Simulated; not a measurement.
```yaml
crystal:
  lattice:
    - [-4.94131, 4.23923, -4.34883]
    - [4.93711, 4.23431, 4.34883]
    - [4.93711, 4.23431, -4.34883]
  atoms:
    - { symbol: Ti, position: [0.75000, 0.00251, 0.24749] }
    - { symbol: Ti, position: [0.00695, 0.50435, 0.49740] }
    - { symbol: Ti, position: [0.25000, 0.99721, 0.75279] }
    - { symbol: Ti, position: [0.49305, 0.49565, 0.00260] }
    - { symbol: Ti, position: [0.87995, 0.49953, 0.12279] }
    - { symbol: Ti, position: [0.13043, 0.00345, 0.36961] }
    - { symbol: Ti, position: [0.36957, 0.49996, 0.62698] }
    - { symbol: Ti, position: [0.62005, 0.99726, 0.88043] }
    - { symbol: Si, position: [0.09252, 0.34065, 0.23930] }
    - { symbol: Si, position: [0.33863, 0.83723, 0.49773] }
    - { symbol: Ge, position: [0.57531, 0.32811, 0.76003] }
    - { symbol: Ge, position: [0.82958, 0.83062, 0.00177] }
    - { symbol: Si, position: [0.40748, 0.66818, 0.25187] }
    - { symbol: Ge, position: [0.67042, 0.16865, 0.49895] }
    - { symbol: Ge, position: [0.92469, 0.66466, 0.74720] }
    - { symbol: Si, position: [0.16137, 0.16364, 0.00140] }
    - { symbol: Ge, position: [0.79652, 0.66897, 0.37444] }
    - { symbol: Ge, position: [0.04270, 0.16890, 0.62020] }
    - { symbol: Si, position: [0.28577, 0.66263, 0.87521] }
    - { symbol: Si, position: [0.53811, 0.16126, 0.13045] }
    - { symbol: Ge, position: [0.45730, 0.33710, 0.37379] }
    - { symbol: Ge, position: [0.70348, 0.82904, 0.62755] }
    - { symbol: Si, position: [0.96189, 0.33144, 0.87686] }
    - { symbol: Si, position: [0.21423, 0.83902, 0.12314] }
```

The mixing enthalpy is taken against the end members in the TiSi2 (C54) type type (which need not be the stable form of every end member), relaxed in the same cell and mesh.

The numbers are results of PBE (plane waves to 420 eV, PAW), not measurements. No spin–orbit coupling; the runs are not spin-polarised. Its k-point mesh 5×5×5, Fermi–Dirac width 0.05 eV.

**Question.** Give the composition and order of this alloy cell, and its volume, bond lengths and mixing enthalpy.

**Answer.** A 24-atom cell of Ti(Si,Ge)2 started in the TiSi2 (C54) type structure, site fractions Si 0.500, Ge 0.500, short-range order +0.50 among the nearest mixed sites of the first mixed sublattice (0 is random, a negative value favours unlike neighbours), space group C2 at the end.
- volume per atom: 15.17 Å³
- Si–Ti bonds (within 1.22 times the sum of covalent radii): 2.729 Å on average, from 2.567 to 2.882 (40)
- Ge–Ti bonds (within 1.22 times the sum of covalent radii): 2.758 Å on average, from 2.585 to 2.949 (40)
- mixing enthalpy per site of the mixed sublattice: 27 meV
- departure of the mean lattice parameter from Vegard's line: under 0.15 %, inside the noise of the relaxations
